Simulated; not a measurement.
The reference is TiN in the rock salt structure (space group Fm-3m, No. 225; a = 4.2474 Å; relaxed with 0.1 eV smearing). Axes: x, y, z lie along the cube axes.

The values are results of PBE (PAW, no spin-orbit coupling), earlier PAW set, not measurements.

One thing is altered: an isotropic linear strain of +1.27 %; the atoms relax in the strained cell.

Question: Predict the stress tensor and what it implies for the stiffness.

Answer: Stress of the strained cell less that of the base (GPa, compression positive):
```
   -9.6     0.0     0.0
    0.0    -9.6     0.0
    0.0     0.0    -9.6
```

Then B = −ΔP/(ΔV/V₀) with ΔV/V₀ = 0.0386 gives secant stiffness values (nonlinear terms included at this strain): B ≈ 250 GPa.

As a check, the harmonic strain energy −½ V₀ Δσ:ε is 11 meV/atom; the computed energy rise is 11 meV/atom.

No phonon test of stability was made. The final runs are not spin-polarised.
